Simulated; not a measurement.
```
CELL_PARAMETERS angstrom
      3.28548     0.00000     0.00000
     -1.64274     2.84531     0.00000
      0.00000     0.00000    31.91000
ATOMIC_POSITIONS crystal
  Se 0.66667 0.33333 0.29182
  W  0.33333 0.66667 0.34450
  Se 0.66667 0.33333 0.40018
  Sc 0.00000 0.00000 0.47256
  Sc 0.66667 0.33333 0.54969
  Sc 0.00000 0.00000 0.62976
  Sc 0.66667 0.33333 0.70791
```

Computed with PBE+D3(BJ) (plane waves to 420 eV, PAW). Scalar-relativistic, without spin–orbit coupling; with elements this heavy it can move edges by tenths of an eV. Its k-point mesh 15×15×1, Fermi–Dirac width 0.05 eV. A dipole correction is on.

Q: Name the layers and their stacking, and give its binding and band alignment.

A: Sc-slab (1×1) on WSe2 (1×1), started at antiparallel, shifted by (1/3,2/3) (WSe2 trigonal-prismatic (1H); facing atoms over hollows or bridges; layers strained to one cell); the local minimum reached from a spacing of 2.7 Å, and another start can end elsewhere.
| Item | Value |
|---|---|
| step of the vacuum level across the stack (top less bottom) | -0.51 eV |
| in-plane strain of Sc-slab against the same thin slab relaxed alone | +1.5 % |
| interaction energy of the frozen layers | -97.6 meV/Å² |
| interaction energy without the D3 term at this geometry | -45.2 meV/Å² |
| work functions of the lower and upper faces | 4.02 and 3.51 eV |
| estimate of the barrier from a rigid shift of the sheet's edges | withheld, since binding this strong or this close can mix the sheet's bands with the metal's |
| work function of the free Sc-slab face | 3.50 eV |
| electron barrier by the Schottky–Mott rule, from the layers frozen as in the stack | 0.01 eV |
